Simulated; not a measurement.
Consider CdI2 in the CdI2 type structure (space group P-3m1, No. 164; a = 4.242 Å, c = 6.825 Å; layered, stacked along the Cartesian z axis).

(Cell as relaxed with PBE-D3(BJ).)

Levels (PAW, earlier PAW set): PBE-D3(BJ) (420 eV, no spin-orbit coupling); PBEsol-D3(BJ) (420 eV, no SOC).

Each level relaxes its own structure.

```json
[
 {"quantity": "volume per atom", "PBE-D3(BJ)": "35.46 Å³", "PBEsol-D3(BJ)": "___"},
 {"quantity": "lattice parameter a", "PBE-D3(BJ)": "4.242 Å", "PBEsol-D3(BJ)": "___"},
 {"quantity": "lattice parameter c", "PBE-D3(BJ)": "6.825 Å", "PBEsol-D3(BJ)": "___"},
 {"quantity": "band gap", "PBE-D3(BJ)": "2.30 eV", "PBEsol-D3(BJ)": "___"}
]
```

Task: Predict the PBEsol-D3(BJ) column.

Result: 
- volume per atom, PBEsol-D3(BJ): 32.62 Å³
- lattice parameter a, PBEsol-D3(BJ): 4.153 Å
- lattice parameter c, PBEsol-D3(BJ): 6.554 Å
- band gap, PBEsol-D3(BJ): 2.17 eV

PBE-D3(BJ)'s volume per atom lies 2.84 Å³ above PBEsol-D3(BJ)'s (8.7 %); PBE-D3(BJ)'s lattice parameter a lies 0.0897 Å above PBEsol-D3(BJ)'s (2.2 %); PBE-D3(BJ)'s lattice parameter c lies 0.2718 Å above PBEsol-D3(BJ)'s (4.1 %); PBE-D3(BJ)'s band gap lies 0.122 eV above PBEsol-D3(BJ)'s; both gaps are indirect. Neither level is exact; PBEsol-D3(BJ) is the comparison here, not a measurement.

With I present, leaving out spin-orbit coupling can change the band edges. Whether these cells are dynamically stable was not tested.
